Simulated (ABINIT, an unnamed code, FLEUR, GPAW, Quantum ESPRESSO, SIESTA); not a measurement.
Code comparison for Mo₆IrRu (Pm-3, 8 atoms in the cell)

Self-consistent single point.

```yaml
crystal:
  lattice:
    - [5.07794, 0.00000, 0.00000]
    - [0.00000, 5.07794, 0.00000]
    - [0.00000, 0.00000, 5.07794]
  atoms:
    - { symbol: Mo, position: [0.00000, 0.50000, 0.75076] }
    - { symbol: Mo, position: [0.00000, 0.50000, 0.24924] }
    - { symbol: Mo, position: [0.75076, 0.00000, 0.50000] }
    - { symbol: Mo, position: [0.24924, 0.00000, 0.50000] }
    - { symbol: Mo, position: [0.50000, 0.75076, 0.00000] }
    - { symbol: Mo, position: [0.50000, 0.24924, 0.00000] }
    - { symbol: Ru, position: [0.00000, 0.00000, 0.00000] }
    - { symbol: Ir, position: [0.50000, 0.50000, 0.50000] }
```

All programs got the same cell, k-point mesh and kind of occupations (in the unnamed code's words: kpoints.mp_grid.grid = 5 5 5; scf.occupations.method = gaussian; scf.occupations.width = 0.272 eV); potentials, basis and cutoffs are each program's usual ones.

```tsv
code	model	pressure (GPa)	largest force (eV/Å)	k-points	cutoff
ABINIT	LDA (PW92), norm-conserving pseudopotentials (PseudoDojo nc-sr-04 LDA standard)	-25.02	0.032	11	88 Ry
unnamed code	LDA (PW92), PAW files made with PBE	-25.26	0.039	11	default
GPAW	LDA (Perdew-Wang 92), GPAW PAW datasets LDA (gpaw-data 1.0.1)	-25.99	0.035	11	600 eV
FLEUR	LDA (Perdew-Zunger), all-electron FLAPW (FLEUR), scalar-relativistic valence	–	0.037	11	Kmax 3.8 1/bohr
SIESTA	LDA PW92, numerical atomic orbitals DZP, PseudoDojo LDA standard norm-conserving potentials (rewritten from UPF to PSML)	-23.69	0.025	63	grid 300 Ry
Quantum ESPRESSO	LDA (PZ), GBRV 1.5 ultrasoft (LDA) pseudopotentials	-25.55	0.045	11	40 Ry
```

A dash marks a value that a program does not give, or that is left out as unsure.

The spread over the programs that give each value: pressure within 2.30 GPa; largest force within 0.020 eV/Å.

The starting cell comes from a database of computed structures (which also holds hypothetical and non-ambient phases and stackings), without a prior relaxation at this level. Its lattice was rescaled by a random factor within 2.5 % of one. On the unnamed code's run: Spin-orbit coupling is off. Spin polarisation is off. In the base run, with a pressure of about -25 GPa the cell is away from its equilibrium volume at this level.

Why do the programs differ, and what cannot be compared?

Differences of this kind can come from the potentials, where these differ, and from what each basis and cutoff leave unconverged. The valence holds different numbers of electrons (ABINIT 117, the unnamed code 117, GPAW 115, FLEUR 113, SIESTA 117, Quantum ESPRESSO 115). The zero of total energies and Fermi levels follows the potentials and each program's conventions, so they are not compared here. SIESTA uses small atom-centred bases, whose incompleteness enters pressures, forces and empty levels differently from a plane-wave cutoff. FLEUR treats all electrons, but the usual bases taken here (sphere radii, linearisation, local orbitals, empty states) were not tested for convergence, so the values are no reference for the others. The unnamed code's pressure is given at a fixed set of plane waves, as the other plane-wave codes print theirs; with its correction for the finite basis it is -25.22 GPa. The same LDA comes in different parametrisations, which differ slightly. The programs reduce the same mesh by symmetry to different extents, which changes the work and not the result. In the pressure, SIESTA (by 1.71) lies more than 1 GPa from the median of the plane-wave programs.

Left out of this page: Elk (not drawn, or without a comparable value).

Keys are those of the unnamed code.
